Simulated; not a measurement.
A 47-atom cell of Ru vacancy + W on the Ru site in hcp Ru, charge 0, off equilibrium (a step of a relaxation). The numbers are results of PBE, PAW (plane waves to 420 eV), not measurements. 4×4×4 shifted k-points, no spin polarisation. The relaxation began from host sites. No random moves were made, so the site's symmetry is held.

```
47
Lattice="8.164 0.000 0.000 0.000 9.427 0.000 0.000 0.000 8.586" Properties=species:S:1:pos:R:3 pbc="T T T"
W      0.000     3.087     3.181
Ru     1.336     0.806     3.218
Ru     1.360     3.912     1.056
Ru     0.000     1.552     5.397
Ru     0.000     3.104     7.505
Ru     1.335     0.815     7.535
Ru     1.345     3.921     5.362
Ru     0.000     6.286     1.068
Ru     0.000     7.892     3.225
Ru     1.347     5.510     3.219
Ru     1.354     8.661     1.075
Ru     0.000     6.298     5.367
Ru     0.000     7.894     7.515
Ru     1.347     5.508     7.503
Ru     1.368     8.661     5.375
Ru     2.747     1.566     1.073
Ru     2.732     3.124     3.221
Ru     4.082     0.766     3.224
Ru     4.082     3.933     1.072
Ru     2.709     1.560     5.363
Ru     2.712     3.122     7.516
Ru     4.082     0.774     7.508
Ru     4.082     3.911     5.373
Ru     2.689     6.290     1.072
Ru     2.720     7.855     3.217
Ru     4.082     5.505     3.226
Ru     4.082     8.634     1.071
Ru     2.720     6.284     5.369
Ru     2.721     7.856     7.516
Ru     4.082     5.497     7.510
Ru     4.082     8.641     5.367
Ru     5.417     1.566     1.073
Ru     5.432     3.124     3.221
Ru     6.828     0.806     3.218
Ru     6.804     3.912     1.056
Ru     5.454     1.560     5.363
Ru     5.452     3.122     7.516
Ru     6.829     0.815     7.535
Ru     6.819     3.921     5.362
Ru     5.474     6.290     1.072
Ru     5.444     7.855     3.217
Ru     6.816     5.510     3.219
Ru     6.810     8.661     1.075
Ru     5.444     6.284     5.369
Ru     5.442     7.856     7.516
Ru     6.817     5.508     7.503
Ru     6.796     8.661     5.375
```

**Question.** Which atoms (counted from 1) feel the largest forces, and how much energy is still released from this step to the end of the relaxation?

**Answer.** 
| atom | Fx | Fy | Fz | size (eV/Å) |
|---|---|---|---|---|
| Ru13 | 0.00 | -0.27 | -0.01 | 0.27 |
| Ru9 | 0.00 | -0.24 | 0.03 | 0.24 |
| Ru21 | 0.12 | 0.15 | -0.05 | 0.19 |
| Ru37 | -0.12 | 0.15 | -0.05 | 0.19 |
From this step on, relaxation lowers the energy by 0.022 eV.
